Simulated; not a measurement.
Step by step: formation energy of MgS (I4/mmm) from the elements

This concerns the formation energy of MgS (I4/mmm) from the elements. Reaction: S (Fddd) + Mg (hcp) → MgS (I4/mmm). Negative: the products are lower in energy. The value is per atom of the solid.

MgS (I4/mmm), 4 atoms in the cell, strained: lattice held at the given values. Conventional cell: a = b = 3.865 Å, c = 5.022 Å, α = β = γ = 90.00°.

Method: PAW, neutral cells at 0 K with nuclei at rest, on structures from PBE+D3(BJ). The program runs with its default PAW set. Other levels take these structures. The lattices are those relaxed with PBE+D3(BJ) or held as stated, so at other levels the solids can be strained, which adds to the spread. Larger cells are relaxed from a start prepared with the learned potential CHGNet, on a coarser mesh till forces fall under 0.03 eV/Å, which some starts already meet. The PAW files were made for PBE and serve at the other functionals too. Space groups of crystals are read within 0.01 Å.

Total energies of the cells in eV, at zero smearing width. They compare only within one column; the weights balance every element.

| cell | atoms | weight | r2SCAN+D4 | RPBE |
|---|---|---|---|---|
| MgS (I4/mmm) | 4 | +16 | -5671.39974 | -5669.85539 |
| S (Fddd) | 32 | −1 | -28989.14945 | -28976.18923 |
| Mg (hcp) | 2 | −16 | -3852.86159 | -3853.20354 |

r2SCAN+D4: 16 × (-5671.39974) − (-28989.14945) − 16 × (-3852.86159) = -107.461 eV; dividing by 64 atoms gives -1.68 eV/atom.

RPBE: 16 × (-5669.85539) − (-28976.18923) − 16 × (-3853.20354) = -90.240 eV; dividing by 64 atoms gives -1.41 eV/atom.

What follows from the r2SCAN+D4 value: A formula unit of MgS has 2 atoms, so it forms with -1.6791 × 2 = -3.358 eV, or -324.0 kJ/mol at 96.485 kJ/mol per eV.
